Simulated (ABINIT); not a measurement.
## Convergence series on Os (P6_3/mmc, 2 atoms in the cell)

```yaml
crystal:
  lattice:
    - [2.76947, 0.00000, 0.00000]
    - [-1.38474, 2.39843, 0.00000]
    - [0.00000, 0.00000, 4.36308]
  atoms:
    - { symbol: Os, position: [0.33333, 0.66667, 0.25000] }
    - { symbol: Os, position: [0.66667, 0.33333, 0.75000] }
```

Method of the run: PBE, PAW (JTH v2.0 PBE PAW) (plane waves; ABINIT).

The starting cell comes from a database of computed structures (which also holds hypothetical and non-ambient phases and stackings), without a prior relaxation at this level. Its lattice was rescaled by a random factor within 2.5 % of one. Spin polarisation is off. In the base run, with a pressure of about -6 GPa the cell is away from its equilibrium volume at this level.

Held fixed: pseudos = [Os.GGA_PBE-JTH.xml]; pawxcdev = 0; ixc = 11; occopt = 3; tsmear = 0.1 eV; ngkpt = 12 12 7; nshiftk = 1; shiftk = 0.5 0.5 0.5; potentials = JTH v2.0 PBE PAW; nband = 13; kptopt = 1; nstep = 60; tolvrs = 1e-10. Moved along with it: pawecutdg.

ΔF is the free energy per atom less that of the last row (40 Ha).

```json
[
 {"ecut": "8 Ha", "ΔF (meV/atom)": "103.2", "pressure (GPa)": "-14.10", "plane waves": "220", "iterations": "9"},
 {"ecut": "10 Ha", "ΔF (meV/atom)": "…", "pressure (GPa)": "-5.58", "plane waves": "306", "iterations": "9"},
 {"ecut": "14 Ha", "ΔF (meV/atom)": "…", "pressure (GPa)": "-5.79", "plane waves": "505", "iterations": "9"},
 {"ecut": "16 Ha", "ΔF (meV/atom)": "3.5", "pressure (GPa)": "-5.50", "plane waves": "610", "iterations": "9"},
 {"ecut": "18 Ha", "ΔF (meV/atom)": "3.1", "pressure (GPa)": "-5.54", "plane waves": "730", "iterations": "8"},
 {"ecut": "20 Ha", "ΔF (meV/atom)": "1.80", "pressure (GPa)": "-5.58", "plane waves": "849", "iterations": "9"},
 {"ecut": "23 Ha", "ΔF (meV/atom)": "0.71", "pressure (GPa)": "-5.52", "plane waves": "1049", "iterations": "9"},
 {"ecut": "26 Ha", "ΔF (meV/atom)": "0.59", "pressure (GPa)": "-5.52", "plane waves": "1259", "iterations": "9"},
 {"ecut": "30 Ha", "ΔF (meV/atom)": "0.24", "pressure (GPa)": "-5.52", "plane waves": "1566", "iterations": "9"},
 {"ecut": "35 Ha", "ΔF (meV/atom)": "0.10", "pressure (GPa)": "-5.51", "plane waves": "1948", "iterations": "10"},
 {"ecut": "40 Ha", "ΔF (meV/atom)": "0.00", "pressure (GPa)": "-5.51", "plane waves": "2392", "iterations": "10"}
]
```

Some entries are withheld; supply them.


- 10 Ha, ΔF (meV/atom): 30.1
- 14 Ha, ΔF (meV/atom): 5.9
